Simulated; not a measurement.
The reference is TiB2 (space group P6/mmm, No. 191; a = 3.017 Å, c = 3.185 Å). Axes: x lies along a and z along c of the hexagonal cell.

Calculations: unnamed code, PBEsol, PAW, cutoff 420 eV, spin-orbit coupling left out.

Strains are applied to the cell and any free atomic positions relax; under biaxial strain the out-of-plane vector relaxes too.

One change was made to it. Results:

```json
[
 {"quantity": "pressure (mean of the normal stresses, compression positive)", "base": "0.0 GPa", "after": "-10.5 GPa"},
 {"quantity": "band gap", "base": "zero", "after": "zero"},
 {"quantity": "shortest interatomic distance", "base": "1.742 Å", "after": "1.786 Å"}
]
```

Problem. What was done to the base?
A) biaxial strain +2.50 %, plane normal [001], relaxed out of plane
B) biaxial strain −2.50 %, plane normal [001], relaxed out of plane
C) biaxial strain +1.00 %, plane normal [001], relaxed out of plane
D) biaxial strain −2.00 %, plane normal [001], relaxed out of plane

Solution. A, biaxial strain +2.50 %, plane normal [001], relaxed out of plane. For comparison, the pressure in the other runs: biaxial strain −2.50 %, plane normal [001], relaxed out of plane gives 12.8 GPa; biaxial strain +1.00 %, plane normal [001], relaxed out of plane gives -4.4 GPa; biaxial strain −2.00 %, plane normal [001], relaxed out of plane gives 10.0 GPa.

The mesh was chosen for an insulator and is coarse for the gapless case. Without a gap, meshes like the base's 13×13×10 leave anisotropic stresses uncertain by several tenths of a GPa, and small strain energies with them. Whether these cells are dynamically stable was not tested. The final runs are not spin-polarised.
